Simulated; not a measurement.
Start of a relaxation of (In,Cd)(Sb,Te) alloy cell Cd7InSbTe7 (zinc blende start), prepared with a machine-learned potential:

```yaml
crystal:
  lattice:
    - [-0.00066, 6.63119, 6.63119]
    - [6.63053, 0.00000, 6.63053]
    - [6.63053, 6.63053, 0.00000]
  atoms:
    - { symbol: Cd, position: [0.99139, 0.00287, 0.00287] }
    - { symbol: Cd, position: [0.00199, 0.00282, 0.49760] }
    - { symbol: Cd, position: [0.00199, 0.49760, 0.00282] }
    - { symbol: Cd, position: [0.00199, 0.49760, 0.49760] }
    - { symbol: Cd, position: [0.50038, 0.00535, 0.00535] }
    - { symbol: Cd, position: [0.50038, 0.00535, 0.48892] }
    - { symbol: Cd, position: [0.50038, 0.48892, 0.00535] }
    - { symbol: In, position: [0.50157, 0.49948, 0.49948] }
    - { symbol: Te, position: [0.12397, 0.12571, 0.12571] }
    - { symbol: Te, position: [0.12397, 0.12571, 0.62462] }
    - { symbol: Te, position: [0.12397, 0.62462, 0.12571] }
    - { symbol: Te, position: [0.12189, 0.62604, 0.62604] }
    - { symbol: Sb, position: [0.62560, 0.12480, 0.12480] }
    - { symbol: Te, position: [0.62685, 0.12376, 0.62470] }
    - { symbol: Te, position: [0.62685, 0.62470, 0.12376] }
    - { symbol: Te, position: [0.62685, 0.62470, 0.62470] }
```

Calculation: PBE (plane waves to 420 eV, PAW). No spin–orbit coupling. Its k-point mesh 4×4×4, Fermi–Dirac width 0.01 eV.

Held fixed: nothing of the cell; free forces relaxed under 0.03 eV/Å.

Question: What does it relax into, and how much energy is released?

Answer: The energy falls by 0.094 eV, and the end has space group R3m, which the start had and the run cannot lower.

```yaml
crystal:
  lattice:
    - [-0.00179, 6.63994, 6.63994]
    - [6.63814, 0.00000, 6.63814]
    - [6.63814, 6.63814, 0.00000]
  atoms:
    - { symbol: Cd, position: [0.98730, 0.00423, 0.00423] }
    - { symbol: Cd, position: [0.00350, 0.00947, 0.49351] }
    - { symbol: Cd, position: [0.00350, 0.49351, 0.00947] }
    - { symbol: Cd, position: [0.00350, 0.49351, 0.49351] }
    - { symbol: Cd, position: [0.49885, 0.01015, 0.01015] }
    - { symbol: Cd, position: [0.49885, 0.01015, 0.48084] }
    - { symbol: Cd, position: [0.49885, 0.48084, 0.01015] }
    - { symbol: In, position: [0.50395, 0.49868, 0.49868] }
    - { symbol: Te, position: [0.12620, 0.12248, 0.12248] }
    - { symbol: Te, position: [0.12620, 0.12248, 0.62884] }
    - { symbol: Te, position: [0.12620, 0.62884, 0.12248] }
    - { symbol: Te, position: [0.12481, 0.62506, 0.62506] }
    - { symbol: Sb, position: [0.62899, 0.12367, 0.12367] }
    - { symbol: Te, position: [0.62310, 0.12320, 0.62685] }
    - { symbol: Te, position: [0.62310, 0.62685, 0.12320] }
    - { symbol: Te, position: [0.62310, 0.62685, 0.62685] }
```
